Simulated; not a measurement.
# Amorphous Ga24O37Zn

The cell was made by melting and quenching with the CHGNet potential and then relaxed with DFT. O atoms were pushed apart under 1.9 Å during the dynamics, to hinder bonds among them. The hot cell started wider than the set density and was brought back towards it in steps. It is the lowest in DFT energy of 2 quenches. It is a model cell: composition and starting density were chosen by hand, and all elements were melted together. No dispersion term was used. Cycles of charging and discharging annealed it further.

Methods: PBE, scalar-relativistic without spin-orbit coupling; r2SCAN, scalar-relativistic without spin-orbit coupling; HSE06, scalar-relativistic without spin-orbit coupling. Geometry, pressure, stress and energy are those of the PBE run. Its sampling: a 2×2×2 Γ-centred mesh; Fermi-Dirac width 0.02 eV; no spin polarisation. Other functionals are single points at the zone centre (r2SCAN at 500 eV; exact exchange cut at the cell's faces), free to take moments where seeds were set. At PBE the levels at the filled edge of the gap are localised (band-tail or defect states), and the nearest spread-out levels lie 1.7 eV apart at the zone centre.

The number of atoms in the cell is 62 and the density (volume relaxed, without dispersion) is 5.05 g/cm^3. The volume per atom is 12.37 Å^3. The pressure on a 2×2×2 Γ-centred mesh is 0.17 GPa. The largest force and stress component on that mesh (the relaxation ran on the zone centre alone) comes out as 0.10 eV/Å and 0.4 GPa, the energy relative to beta Ga2O3 + spinel ZnGa2O4 (lowest mix at this level among the phases computed, not always the ambient ones) is 0.160 eV/atom and the level gap on a 2×2×2 Γ-centred mesh (PBE) is 1.33 eV. The level gap at the zone centre (PBE) is 1.35 eV and the level gap at the zone centre (r2SCAN) comes out as 1.87 eV. The level gap at the zone centre (HSE06) is 3.03 eV.

Bonds are counted up to Ga-Ga 2.68 Å, Ga-O 2.52 Å, Ga-Zn 2.68 Å, O-O 1.58 Å, O-Zn 2.26 Å, Zn-Zn 2.68 Å. Two cations that share two anions don't count as bonded, nor two that share one unless they lie closer than Ga-Ga 2.61 Å, Ga-Zn 2.61 Å, Zn-Zn 2.61 Å.

| Quantity | Value |
|---|---|
| Mean coordination of Ga by anions | 4.62 (10 with 4, 13 with 5, 1 with 6) |
| Mean coordination of O | 3.11 (2 with 2, 29 with 3, 6 with 4) |
| Mean coordination of Zn by anions | 4.00 (1 with 4) |
| Mean Ga-O bond | 1.949 Å (spread 0.109 Å, 111 counted) |
| Mean O-Zn bond | 1.960 Å (spread 0.056 Å, 4 counted) |

Its density started from a set value of 5.01 g/cm³. The quench (nominally 330 K/ps over its main leg) was far faster than any real one, so the model tends to hold more defects than a real film. A cell of this size samples the disorder only roughly. Volume and shape were free in the relaxation. Cycles of charging lowered its energy after that relaxation.
